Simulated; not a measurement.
Substrate model: Si(100) surface of dimers buckled in the p(2x2) pattern, one row of 4 dimers, 5 layers, bottom layer H-capped and fixed; cell 7.7 x 15.3 Å; about 6 Å thick over the host's atoms, 24 atoms held; the lower dihydride is canted and the layers over it are shifted sideways by a few tenths of an Å, alike in all states. Level of theory: PBE-D3(BJ) (plane waves to 420 eV, PAW). Sampling: 2x1x1 k points. The slab states were run without spin polarisation. A thicker slab, a larger cell or a denser mesh can move such energies by a tenth of an eV or more. Energies are static: no zero-point or thermal part. Each state was relaxed from one prepared geometry.

One ZrCl4 a cell is brought to Si(100) with buckled dimers. Relaxed result near the molecule:

```
atom     x (Å)  y (Å)   z (Å)
------  ------  -----  ------
Si(28)   1.663  8.292   7.645
Si(30)   4.020  8.338   7.410
Zr(a0)   1.847  7.757  10.342
Cl(a1)   4.387  8.504   9.583
Cl(a2)  -0.302  6.834  10.180
Cl(a3)   1.615  9.670  11.654
Cl(a4)   2.965  5.889  11.230
```

### Question
What is the energy change on arrival against the free ZrCl4 and the slab before, and how much of it is dispersion?

### Answer
-1.49 eV (negative: bound); the D3 term gives -0.60 eV of it. Bonds to the surface: Si(28)-Zr(a0) 2.76 Å, Si(30)-Cl(a1) 2.21 Å. A bond of the molecule or of the site has already stretched, broken or formed on arrival.
